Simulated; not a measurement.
# YN: carrier doping

Consider YN in the rock salt structure (space group Fm-3m, No. 225; a = 4.9058 Å).

Carriers are added at fixed cell with a uniform background; the Fermi–Dirac width is that of 300 K.

Method: PBE, PAW, 420 eV (scalar-relativistic without spin-orbit coupling).

Notes on the quantities. Fermi level from band edge: Fermi level relative to the doped band's edge (positive inside the band; to 0.05 eV).

| variant | Fermi level from band edge | gap between the host's bands |
|---|---|---|
| undoped | – | 0.21 eV |
| electrons 7.0×10^20 cm⁻³ | +0.40 eV | 0.21 eV |
| electrons 1.5×10^21 cm⁻³ | +0.60 eV | 0.21 eV |
| electrons 2.0×10^21 cm⁻³ | +0.75 eV | 0.20 eV |
| electrons 2.0×10^22 cm⁻³ | +2.40 eV | 0.11 eV |
| holes 7.0×10^20 cm⁻³ | +0.20 eV | 0.24 eV |
| holes 1.5×10^21 cm⁻³ | +0.30 eV | 0.27 eV |
| holes 2.0×10^21 cm⁻³ | +0.35 eV | 0.29 eV |
| holes 2.0×10^22 cm⁻³ | +0.75 eV | 0.96 eV |

Charged cell with a jellium background: band edges are those of the host's band count, energies are not comparable with the neutral cell, and many-body gap narrowing is missing. Stability against distortions was not tested. The base started in Pnma and relaxed to Fm-3m at this level. The zero or small gap of YN can change with the level of theory.
